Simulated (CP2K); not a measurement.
## Several settings converged on the (001) slab of Lu (cut from a parent of space group no. 194; 2 atoms in the cell)

```
Lu
1.0
    3.48250     0.00000     0.00000
   -1.74125     3.01593     0.00000
    0.00000     0.00000    16.76120
Lu
2
Cartesian
  1.74125   1.00531   9.76120
  0.00000   2.01062   7.00000
```

Base method: PBE, GPW, DZVP-MOLOPT-SR-GTH basis, GTH-PBE potentials (GTH_POTENTIALS) in CP2K.

Base settings: CUTOFF = 500 Ry; REL_CUTOFF = 40 Ry; SMEAR/METHOD = FERMI_DIRAC; ELECTRONIC_TEMPERATURE = 1160.45 K; KPOINTS/SCHEME = MONKHORST-PACK 5 5 1; XC_FUNCTIONAL = PBE; Lu/BASIS_SET = DZVP-MOLOPT-SR-GTH-q25; Lu/POTENTIAL = GTH-PBE-q25; METHOD = GPW; EPS_DEFAULT = 1e-10.

Core times come from one kind of shared machine, to one figure; runs under 30 s give none.

**The vacuum**

The mesh stays at the base's, so the ladder's end is converged at best in this setting alone.

Only quantities that move along the ladder and can be compared are tabulated; forces are left out, as grid noise moves with the cell.

| vacuum between outermost atoms (Å) | free energy less the last step's (meV/atom) | core time / last (rough) |
|---|---|---|
| 3.0 | -611.56 | 1 |
| 4.0 | -314.82 | 1 |
| 5.0 | -158.75 | 1 |
| 6.0 | -70.32 | 1 |
| 7.0 | 4.27 | 1 |
| 8.0 | 9.50 | 1 |
| 10.0 | 39.36 | 1 |
| 12.0 | 22.03 | 1 |
| 14.0 | -7.32 | 0.9 |
| 17.0 | 4.99 | 0.9 |
| 20.0 | 35.52 | 0.9 |
| 25.0 | -0.37 | 0.9 |
| 30.0 | 0.00 | 1 |

Smallest vacuum that holds the free energy within 1 meV/atom: not settled. From about 7 Å on, the free energy scatters by tens of meV/atom without a trend. This points to noise of the density grid, which is far from converged at 500 Ry (see the cutoff below), rather than to slabs that still interact. The last two steps may agree by chance.

**The k-point mesh**

Moved along: GAMMA_CENTERED.

Only quantities that move along the ladder and can be compared are tabulated.

```tsv
KPOINTS/SCHEME	free energy less the last step's (meV/atom)	largest difference of a force vector from the last step's (eV/Å)
MONKHORST-PACK 2 2 1	-504.56	0.262
MONKHORST-PACK 3 3 1	61.19	0.091
MONKHORST-PACK 4 4 1	34.67	0.087
MONKHORST-PACK 5 5 1	-18.13	0.014
MONKHORST-PACK 6 6 1	5.83	0.033
MONKHORST-PACK 7 7 1	2.81	0.013
MONKHORST-PACK 8 8 1	-3.26	0.002
MONKHORST-PACK 9 9 1	-0.22	0.003
MONKHORST-PACK 11 11 1	-0.23	0.003
MONKHORST-PACK 13 13 1	0.54	0.000
MONKHORST-PACK 15 15 1	-0.14	0.000
MONKHORST-PACK 17 17 1	0.08	0.000
MONKHORST-PACK 20 20 1	0.03	0.000
MONKHORST-PACK 24 24 1	0.00	0.000
MONKHORST-PACK 28 28 1	0.00	0.000
```

Coarsest KPOINTS/SCHEME that holds the free energy within 2 meV/atom of the last step, with all finer ones: MONKHORST-PACK 9 9 1; the step before is off by 3.3 meV/atom.

Coarsest KPOINTS/SCHEME that holds the forces within 0.02 eV/Å of the last step, with all finer ones: MONKHORST-PACK 7 7 1; the step before is off by 0.033 eV/Å.

**The cutoff of the density grid**

The mesh stays at the base's, so the ladder's end is converged at best in this setting alone.

Only quantities that move along the ladder and can be compared are tabulated.

```csv
CUTOFF,free energy less the last step's (meV/atom),largest difference of a force vector from the last step's (eV/Å),core time / last (rough)
250 Ry,-459.90,2.970,0.6
300 Ry,-129.68,0.974,0.6
350 Ry,-84.70,1.133,0.7
420 Ry,-85.34,1.044,0.7
500 Ry,-57.71,0.237,0.7
600 Ry,-4.81,0.330,0.7
750 Ry,-0.11,0.082,0.8
1000 Ry,0.00,0.000,1
```

Coarsest CUTOFF that holds the forces within 0.02 eV/Å: not settled: the last two steps still differ by 0.082 eV/Å, over half the tolerance, so the ladder does not show it.

Coarsest CUTOFF that holds the free energy within 1 meV/atom of the last step, with all finer ones: 750 Ry; the step before is off by 4.8 meV/atom.

Two neighbours can agree and both be off: 350 Ry and 420 Ry differ by 0.64 meV/atom in the free energy, yet lie about 85 meV/atom from the last step.

On the base run: the starting cell has typed, rounded lattice constants, without a prior relaxation at this level. The slab is cut from that crystal, and its faces are unrelaxed. Its lattice was rescaled by up to half a per cent. Values carry the incompleteness of an atom-centred basis. Without a gap this mesh is coarse (it stands for a supercell whose shortest in-plane vector is 17 Å).
